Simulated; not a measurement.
Start of a relaxation of TiSe2 on GaS (TiSe2 octahedral (1T); facing Se atop S, which symmetry holds and which is mostly a maximum against sliding; layers strained to one cell):

```yaml
crystal:
  lattice:
    - [3.59134, 0.00000, 0.00000]
    - [-1.79567, 3.11019, 0.00000]
    - [0.00000, 0.00000, 28.84000]
  atoms:
    - { symbol: S, position: [0.66667, 0.33333, 0.31207] }
    - { symbol: Ga, position: [0.33333, 0.66667, 0.34986] }
    - { symbol: Ga, position: [0.33333, 0.66667, 0.43516] }
    - { symbol: S, position: [0.66667, 0.33333, 0.47295] }
    - { symbol: Se, position: [0.66667, 0.33333, 0.58044] }
    - { symbol: Ti, position: [0.33333, 0.66667, 0.63419] }
    - { symbol: Se, position: [0.00000, 0.00000, 0.68793] }
```

Method: PBE+D3(BJ) (plane waves to 420 eV, PAW). Scalar-relativistic, without spin–orbit coupling; the runs are not spin-polarised. Its k-point mesh 15×15×1, Fermi–Dirac width 0.05 eV. A dipole correction is on.

Held fixed: the whole cell; free forces relaxed under 0.012 eV/Å.

Task: What does it relax into, and how much energy is released?

Result: The energy falls by 0.089 eV, and the end has space group P3m1, which the start had and the run cannot lower; the largest move of an atom within the cell is 0.287 Å (Se5).

```yaml
crystal:
  lattice:
    - [3.59134, 0.00000, 0.00000]
    - [-1.79567, 3.11019, 0.00000]
    - [0.00000, 0.00000, 28.84000]
  atoms:
    - { symbol: S, position: [0.66667, 0.33333, 0.30569] }
    - { symbol: Ga, position: [0.33333, 0.66667, 0.34356] }
    - { symbol: Ga, position: [0.33333, 0.66667, 0.42850] }
    - { symbol: S, position: [0.66667, 0.33333, 0.46630] }
    - { symbol: Se, position: [0.66667, 0.33333, 0.59038] }
    - { symbol: Ti, position: [0.33333, 0.66667, 0.64271] }
    - { symbol: Se, position: [0.00000, 0.00000, 0.69546] }
```
